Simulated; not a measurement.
## Effect of strain tensor (xx, yy, zz, yz, xz, xy) = (+0.36, −2.83, +0.93, −0.07, +0.95, +0.90) % on WSi2

Consider WSi$_{2}$ (space group I4/mmm, No. 139; a = 3.229 Å, c = 7.870 Å; relaxed with 0.1 eV smearing). Axes: x, y, z lie along a, b, c of the conventional cell.

The change: the symmetric strain tensor [0.0036 0.0090 0.0095; 0.0090 -0.0283 -0.0006; 0.0095 -0.0006 0.0093], atoms relaxed at fixed cell.

Level of theory: PBE, no spin-orbit coupling, earlier PAW set. k-mesh 25×25×25 (Γ-centred); smearing 0.1 eV (Fermi–Dirac).

| quantity | base | changed | shift |
|---|---|---|---|
| volume per atom | 13.68 Å³ | 13.46 Å³ | -0.22 Å³ |
| shortest interatomic distance | 2.605 Å | 2.580 Å | -0.025 Å |
| energy relative to the base (free energy F) | 0 meV/atom | +20 meV/atom | +20 meV/atom |
| pressure (mean of the normal stresses, compression positive) | 0.0 GPa | 3.5 GPa | +3.5 GPa |
| band gap | zero | zero | – |
| stress (xx, yy, zz, yz, xz, xy; compression positive) | – | (1.4, 11.2, -2.0, 0.4, -3.9, -3.9) GPa | – |

Final structure:

```
WSi2
1.0
   -1.56849     1.55181     3.95533
    1.64326    -1.55693     3.98810
    1.59755     1.58599    -3.95743
W Si
1 2
Direct
  0.00000   0.00000   0.00000
  0.33396   0.33509   0.00064
  0.66604   0.66491   0.99936
```

No phonon test of stability was made. All final runs are without spin polarisation.
